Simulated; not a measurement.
The reference is V$_{2}$O$_{5}$ (space group P2_1/m, No. 11; a cell from a computed database, its experimental status unchecked; layered, stacked along the Cartesian z axis).

```
CELL_PARAMETERS angstrom
      6.24699     0.00000     0.00000
      0.00000     3.54023     0.00000
     -0.13592     0.00000     7.70659
ATOMIC_POSITIONS crystal
  V  0.74684 0.75000 0.25764
  V  0.25316 0.25000 0.74236
  V  0.19550 0.75000 0.09123
  V  0.80450 0.25000 0.90877
  O  0.74356 0.25000 0.17897
  O  0.25644 0.75000 0.82103
  O  0.04375 0.75000 0.27546
  O  0.95625 0.25000 0.72454
  O  0.44309 0.75000 0.16315
  O  0.55691 0.25000 0.83685
  O  0.14523 0.25000 0.03015
  O  0.85477 0.75000 0.96985
  O  0.68844 0.75000 0.45419
  O  0.31156 0.25000 0.54581
```

Cartesian axes are those of the cell as printed.

Level of theory: PBEsol, PAW, cutoff 420 eV, no spin-orbit coupling.

Base values:

| Item | Result |
|---|---|
| Gap character | indirect; valence band top on the line A–E, near E; conduction band minimum at B and Γ, practically level |
| Pressure | 0.00 GPa |
| Band gap | 1.52 eV |

One thing is altered: compressive biaxial strain of 1.02 % in the plane normal to [001], as in epitaxy on a mismatched substrate; the out-of-plane cell vector and the atoms relax.

Problem. How does this affect the out-of-plane strain?

Solution. The out-of-plane strain comes out as +2.23 %.

Problem. How does this affect the pressure?

Solution. The pressure (mean of the normal stresses, compression positive) goes from zero to 1.63 GPa.

Problem. What does the calculation give for the band gap after the change?

Solution. The band gap goes up by 0.086 eV to 1.60 eV.

No phonon test of stability was made. Starting moments died away, wholly or in part, for the base; another magnetic solution may exist. The final runs are not spin-polarised. No dispersion term is included in the PBEsol runs.
